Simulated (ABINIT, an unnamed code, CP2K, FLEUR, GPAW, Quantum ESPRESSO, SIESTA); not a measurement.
## NbAu2 (P1, 3 atoms in the cell) computed with different codes at matched settings

Self-consistent single point.

```xyz
3
Lattice="4.6765 0.0000 0.0000 -2.3382 4.0499 0.0000 0.0000 0.0000 2.7431" Properties=species:S:1:pos:R:3 pbc="T T T"
Nb     0.0047     0.0671    -0.0243
Au     2.3536     1.3001     1.3504
Au    -0.0200     2.6827     1.4170
```

All programs got the same cell, k-point mesh and kind of occupations (in the unnamed code's words: kpoints.mp_grid.grid = 5 5 7; scf.occupations.method = fermi_dirac; scf.occupations.width = 0.136 eV); potentials, basis and cutoffs are each program's usual ones.

```tsv
code	model	pressure (GPa)	largest force (eV/Å)	cutoff
unnamed code	PBEsol, PAW files made with PBE	-5.00	0.626	default
Quantum ESPRESSO	PBEsol, GBRV 1.5 ultrasoft (PBESOL) pseudopotentials	-5.35	0.626	40 Ry
FLEUR	PBEsol, all-electron FLAPW (FLEUR), scalar-relativistic valence	–	0.632	Kmax 4.3 1/bohr
GPAW	PBEsol, GPAW PAW datasets PBEsol (made by gpaw-setup)	-3.29	0.666	600 eV
CP2K	PBEsol, GPW, DZVP-MOLOPT-SR-GTH basis, GTH-PBE potentials (GTH_POTENTIALS)	1.89	0.753	grid 500 Ry
ABINIT	PBEsol, PAW (JTH v2.0 PBE PAW, files made for PBE)	-4.52	0.643	52 Ry
SIESTA	GGA PBEsol, numerical atomic orbitals DZP, PseudoDojo PBEsol standard norm-conserving potentials (rewritten from UPF to PSML)	-5.96	0.709	grid 400 Ry
```

Size of the force on each atom (eV/Å): Sizes of forces hide their directions.

| code | Nb1 | Au2 | Au3 |
|---|---|---|---|
| unnamed code | 0.551 | 0.626 | 0.343 |
| Quantum ESPRESSO | 0.550 | 0.626 | 0.343 |
| FLEUR | 0.554 | 0.632 | 0.346 |
| GPAW | 0.566 | 0.666 | 0.365 |
| CP2K | 0.643 | 0.753 | 0.405 |
| ABINIT | 0.555 | 0.643 | 0.353 |
| SIESTA | 0.612 | 0.709 | 0.376 |

A dash marks a value that a program does not give, or that is left out as unsure.

The spread over the programs that give each value: pressure within 7.85 GPa; largest force within 0.127 eV/Å.

The starting cell comes from a database of computed structures (which also holds hypothetical and non-ambient phases and stackings), without a prior relaxation at this level. Its atoms were displaced at random from the sites of space group no. 191. On the unnamed code's run: Spin-orbit coupling is off. Spin polarisation is off. In the base run, with a pressure of about -5 GPa the cell is away from its equilibrium volume at this level.

Question: Why do the programs differ, and what cannot be compared?

Answer: Differences of this kind can come from the potentials, where these differ, and from what each basis and cutoff leave unconverged. The valence holds different numbers of electrons (unnamed code 51, Quantum ESPRESSO 35, FLEUR 47, GPAW 35, CP2K 35, ABINIT 35, SIESTA 51). The zero of total energies and Fermi levels follows the potentials and each program's conventions, so they are not compared here. CP2K and SIESTA use small atom-centred bases, whose incompleteness enters pressures, forces and empty levels differently from a plane-wave cutoff. FLEUR treats all electrons, but the usual bases taken here (sphere radii, linearisation, local orbitals, empty states) were not tested for convergence, so the values are no reference for the others. The unnamed code's pressure is given at a fixed set of plane waves, as the other plane-wave codes print theirs; with its correction for the finite basis it is -4.96 GPa. In the pressure, GPAW (by 1.47), CP2K (by 6.65) and SIESTA (by 1.20) lie more than 1 GPa from the median of the plane-wave programs. In the force vectors, CP2K (by 0.120) lies more than 0.08 eV/Å from the median of the plane-wave programs.

Left out of this page: Elk (not drawn, or without a comparable value).

Keys are those of the unnamed code.
